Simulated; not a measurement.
Take Ag in the fcc (Cu type) structure (space group Fm-3m, No. 225; a = 4.149 Å; relaxed with 0.1 eV smearing) as the base. Axes: x, y, z lie along the cube axes.

(Cell as relaxed with PBE.)

Levels (PAW, earlier PAW set): PBE (420 eV, no SOC); r2SCAN (500 eV, no SOC).

Each level relaxes its own structure.

```json
[
 {"base": "volume per atom", "PBE": "17.85 Å³", "r2SCAN": "17.29 Å³"},
 {"base": "lattice parameter a", "PBE": "4.149 Å", "r2SCAN": "4.105 Å"},
 {"base": "band gap", "PBE": "zero", "r2SCAN": "zero"}
]
```

The change: uniaxial strain ε_zz = −5.89 %, all other strain components held at zero; the atoms relax in the strained cell.

```csv
quantity,PBE,r2SCAN
energy relative to the base (free energy F),+24 meV/atom,+26 meV/atom
"pressure (mean of the normal stresses, compression positive)",6.7 GPa,7.6 GPa
shortest interatomic distance,2.849 Å,2.818 Å
```

PBE's energy relative to the base lies 2.3 meV/atom below r2SCAN's; PBE's pressure lies 0.9 GPa below r2SCAN's; PBE's shortest interatomic distance lies 0.0304 Å above r2SCAN's (1.1 %). Neither level is exact; r2SCAN is the comparison here, not a measurement.

Whether these cells are dynamically stable was not tested.
